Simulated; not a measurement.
Start of a relaxation of La 2H (hh) (a stacking that need not occur in nature):

```xyz
2
Lattice="3.7406 0.0000 0.0000 -1.8703 3.2395 0.0000 0.0000 0.0000 6.1084" Properties=species:S:1:pos:R:3 pbc="T T T"
La     0.0000     0.0000     0.0000
La     0.0000     4.3193     3.0542
```

Method: PBE (plane waves to 420 eV, PAW). Spin–orbit coupling is left out. Its k-point mesh 27×27×24, Fermi–Dirac width 0.1 eV.

Held fixed: nothing of the cell; free forces relaxed under 0.01 eV/Å.

Q: What does it relax into, and how much energy is released?

A: The energy falls by 0.003 eV, and the end has space group P6_3/mmc, which the start had and the run cannot lower.

```xyz
2
Lattice="3.7823 0.0000 0.0000 -1.8912 3.2756 0.0000 0.0000 0.0000 6.0997" Properties=species:S:1:pos:R:3 pbc="T T T"
La     0.0000     0.0000     0.0000
La     0.0000     4.3675     3.0498
```
